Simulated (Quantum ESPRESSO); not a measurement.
## A self-consistent single point of As (R-3m, 2 atoms in the cell) with Quantum ESPRESSO

Method of the run: PBE, SSSP 1.1.2 efficiency (PBE) pseudopotentials (plane waves; Quantum ESPRESSO).

The input file:

```fortran
&CONTROL
  calculation = 'scf',
  prefix = 'As',
  outdir = './work',
  pseudo_dir = './',
  tprnfor = .true.,
  tstress = .true.,
/
&SYSTEM
  ibrav = 0,
  celldm(1) = 7.99399912,
  nat = 2,
  ntyp = 1,
  ecutwfc = 35,
  ecutrho = 280,
  occupations = 'smearing',
  smearing = 'fd',
  degauss = 0.0073499,
/
&ELECTRONS
  conv_thr = 1.0e-11,
  mixing_beta = 0.3,
/
ATOMIC_SPECIES
As    74.9216  As.pbe-n-rrkjus_psl.0.2.UPF
ATOMIC_POSITIONS {crystal}
As    0.22443000    0.22443000    0.22443000
As    0.77557000    0.77557000    0.77557000
K_POINTS {automatic}
9 9 9  0 0 0
CELL_PARAMETERS {alat}
   0.43741589     0.25254218     0.86306998
  -0.43741589     0.25254218     0.86306998
   0.00000000    -0.50508436     0.86306998
```

The program printed (abridged):

```
     Message from routine setup:
     using ibrav=0 with symmetry is DISCOURAGED, use correct ibrav instead
     G-vector sticks info
     --------------------
     sticks:   dense  smooth     PW     G-vecs:    dense   smooth      PW
     Sum        1121     555    185                23155     8113    1599

     bravais-lattice index     =            0
     lattice parameter (alat)  =       7.9940  a.u.
     unit-cell volume          =     292.2254 (a.u.)^3
     number of atoms/cell      =            2
     number of atomic types    =            1
     number of electrons       =        10.00
     number of Kohn-Sham states=            9
     kinetic-energy cutoff     =      35.0000  Ry
     charge density cutoff     =     280.0000  Ry
     scf convergence threshold =      1.0E-11
     mixing beta               =       0.3000
     number of iterations used =            8  plain     mixing
     Exchange-correlation= PBE
                           (   1   4   3   4   0   0   0)

     crystal axes: (cart. coord. in units of alat)
               a(1) = (   0.437416   0.252542   0.863070 )
               a(2) = (  -0.437416   0.252542   0.863070 )
               a(3) = (   0.000000  -0.505084   0.863070 )

     reciprocal axes: (cart. coord. in units 2 pi/alat)
               b(1) = (  1.143077  0.659956  0.386218 )
               b(2) = ( -1.143077  0.659956  0.386218 )
               b(3) = (  0.000000 -1.319912  0.386218 )

     ./As.pbe-n-rrkjus_psl.0.2.UPF
     Pseudo is Ultrasoft + core correction, Zval =  5.0
     Using radial grid of 1209 points,  4 beta functions with:
     Q(r) pseudized with 0 coefficients

     atomic species   valence    mass     pseudopotential
     As                5.00    74.92160     As( 1.00)

     12 Sym. Ops., with inversion, found

   Cartesian axes

     site n.     atom                  positions (alat units)
         1        As     tau(   1) = (   0.0000000   0.0000000   0.5810964  )
         2        As     tau(   2) = (   0.0000000   0.0000000   2.0081136  )

     number of k points=    85  Fermi-Dirac smearing, width (Ry)=  0.0073
                       cart. coord. in units 2pi/alat
        k(    1) = (   0.0000000   0.0000000   0.0000000), wk =   0.0027435
        k(    2) = (   0.0000000  -0.1466568   0.0429131), wk =   0.0164609
        k(    3) = (   0.0000000  -0.2933137   0.0858263), wk =   0.0164609
   [... 82 lines left out ...]

     Dense  grid:    23155 G-vectors     FFT dimensions: (  45,  45,  45)

     Smooth grid:     8113 G-vectors     FFT dimensions: (  32,  32,  32)

     Initial potential from superposition of free atoms

     starting charge       9.9995, renormalised to      10.0000

     Self-consistent Calculation

     iteration #  1     ecut=    35.00 Ry     beta= 0.30
     Davidson diagonalization with overlap
     ethr =  1.00E-02,  avg # of iterations =  5.1

     Threshold (ethr) on eigenvalues was too large:
     Diagonalizing with lowered threshold

     Davidson diagonalization with overlap
     ethr =  1.28E-04,  avg # of iterations =  2.8

     total energy              =     -36.39624134 Ry
     estimated scf accuracy    <       0.01280115 Ry

     iteration #  2     ecut=    35.00 Ry     beta= 0.30
     Davidson diagonalization with overlap
     ethr =  1.28E-04,  avg # of iterations =  1.0

     total energy              =     -36.39575101 Ry
     estimated scf accuracy    <       0.00596192 Ry

     iteration #  3     ecut=    35.00 Ry     beta= 0.30
     Davidson diagonalization with overlap
     ethr =  5.96E-05,  avg # of iterations =  1.1

     total energy              =     -36.39587978 Ry
     estimated scf accuracy    <       0.00003294 Ry

   [... 5 blocks of this kind left out ...]

     iteration #  9     ecut=    35.00 Ry     beta= 0.30
     Davidson diagonalization with overlap
     ethr =  3.93E-12,  avg # of iterations =  1.4

     total energy              =     -36.39588534 Ry
     estimated scf accuracy    <          1.5E-10 Ry

     iteration # 10     ecut=    35.00 Ry     beta= 0.30
     Davidson diagonalization with overlap
     ethr =  1.47E-12,  avg # of iterations =  2.0

     End of self-consistent calculation

          k = 0.0000 0.0000 0.0000 (  1033 PWs)   bands (ev):

    -7.5710   1.5795   4.8225   5.7029   5.7029   9.0863  10.4581  10.4581
    14.8594

          k = 0.0000-0.1467 0.0429 (  1032 PWs)   bands (ev):

    -7.4023   1.1116   4.8924   5.3801   5.5300   9.4967  10.2180  10.4278
    13.7416

   [... 83 blocks of this kind left out ...]

     the Fermi energy is     7.7155 ev

!    total energy              =     -36.39588534 Ry
     estimated scf accuracy    <          6.8E-12 Ry
     smearing contrib. (-TS)   =      -0.00055407 Ry
     internal energy E=F+TS    =     -36.39533128 Ry

     The total energy is F=E-TS. E is the sum of the following terms:
     one-electron contribution =       6.89665358 Ry
     hartree contribution      =       1.52048107 Ry
     xc contribution           =     -18.38711889 Ry
     ewald contribution        =     -26.42534703 Ry

     convergence has been achieved in  10 iterations

     Forces acting on atoms (cartesian axes, Ry/au):

     atom    1 type  1   force =     0.00000000    0.00000000    0.02412729
     atom    2 type  1   force =     0.00000000    0.00000000   -0.02412729

     Total force =     0.034121     Total SCF correction =     0.000002

          total   stress  (Ry/bohr**3)                   (kbar)     P=       53.50
   0.00041304  -0.00000000   0.00000000           60.76       -0.00        0.00
  -0.00000000   0.00041304   0.00000000           -0.00       60.76        0.00
   0.00000000  -0.00000000   0.00026492            0.00       -0.00       38.97

   JOB DONE.
```

The run converged in 10 iterations.

The starting cell comes from a database of computed structures (which also holds hypothetical and non-ambient phases and stackings), without a prior relaxation at this level. Its lattice was rescaled by a random factor within 2.5 % of one. With a pressure of about 5 GPa the cell is away from its equilibrium volume at this level.
